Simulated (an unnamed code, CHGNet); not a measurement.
WCl₆ (R-3, No. 148): equilibrium lattice constant a by level of theory

No measured value is used here.

```json
[
 {"level (code)": "CHGNet-r²SCAN", "value (Å)": "6.309"},
 {"level (code)": "LDA (unnamed code)", "value (Å)": "…"},
 {"level (code)": "PBEsol (unnamed code)", "value (Å)": "6.246"},
 {"level (code)": "PBE-D3(BJ) (unnamed code)", "value (Å)": "6.125"},
 {"level (code)": "r²SCAN-D4 (unnamed code)", "value (Å)": "6.126"}
]
```

Q: Fill in the missing entries.

A: 
- LDA (unnamed code), value (Å): 5.865

Density-functional levels without +SOC have no spin–orbit coupling. LDA: LDA has no dispersion term either, though it tends to give short spacings of layers, chains or molecules. PBEsol: the cell comes from a level without a dispersion term, which matters for the spacing of layers, chains or molecules. K meshes differ between the levels. The unnamed code's density-functional and Hartree–Fock values are scalar-relativistic unless marked +SOC, with PAW data made under PBE.

Machine-learned potentials (CHGNet-r²SCAN) are trained on DFT data: a solid inside that data is no test of them.
